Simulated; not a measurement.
## One structure in several materials: [110] wire, bare, 7 atoms a period

Computed with PBE (plane waves to 420 eV, PAW).

Model cells with vacuum, each cut from its own PBE crystal and relaxed in the symmetry of the start. Spin was allowed only where a name says so.

Spin-orbit coupling is left out.

```
material  work function (eV)
--------  ------------------
Ag (fcc)                4.32
Al (fcc)                4.06
Ca (fcc)                   …
Cu (fcc)                4.59
Au (fcc)                5.20
Pb (fcc)                   …
```

Question: Fill in the missing entries.

Answer: 
- Ca (fcc), work function (eV): 2.68
- Pb (fcc), work function (eV): 3.54
